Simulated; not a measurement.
Take GaAs in the zinc blende structure (space group F-43m, No. 216; a = 5.659 Å) as the base.

One thing is altered: every Ga is replaced by Al; the structure is relaxed again.

Levels (PAW, earlier PAW set): PBEsol (420 eV, no SOC); HSE06 (420 eV, scalar-relativistic without spin-orbit coupling); PBEsol+SOC (420 eV, with spin-orbit coupling).

One geometry, relaxed with PBEsol, under each level:

Notes on the quantities. hole mass: degenerate bands, along [100].

The valence-band top lists the three highest levels at Γ (Kramers pairs under SOC), from the VBM.

```json
[
 {"level": "PBEsol", "band gap": "1.34 eV", "lowest conduction level above the VBM at special points": "X 1.34 eV; Γ 1.91 eV; L 2.06 eV", "valence-band top at Γ": "0.00, 0.00, 0.00 eV", "electron mass": "0.86 mₑ along k, 0.23 mₑ across (at X)", "hole mass": "–", "pressure": "0.00 GPa"},
 {"level": "HSE06", "band gap": "(withheld)", "lowest conduction level above the VBM at special points": "(withheld)", "valence-band top at Γ": "–", "electron mass": "–", "hole mass": "–", "pressure": "–"},
 {"level": "PBEsol+SOC", "band gap": "1.25 eV", "lowest conduction level above the VBM at special points": "X 1.25 eV; Γ 1.81 eV; L 1.96 eV; U 2.05 eV", "valence-band top at Γ": "0.00, 0.00, -0.30 eV", "electron mass": "0.86 mₑ along k, 0.23 mₑ across (at X)", "hole mass": "0.14, 0.46 mₑ (at Γ)", "pressure": "0.00 GPa"}
]
```

Give the withheld HSE06 results.


- HSE06, band gap: 2.09 eV
- HSE06, lowest conduction level above the VBM at special points: X 2.09 eV; Γ 2.89 eV; L 2.90 eV

Single points use the geometry relaxed with PBEsol. HSE06 gaps are upper bounds (no full band path). The spin-orbit shifts are approximate. Masses are band curvatures over ±0.01 Å⁻¹ around the edge. Along k means along the line from Γ to the band edge. No phonon test of stability was made.
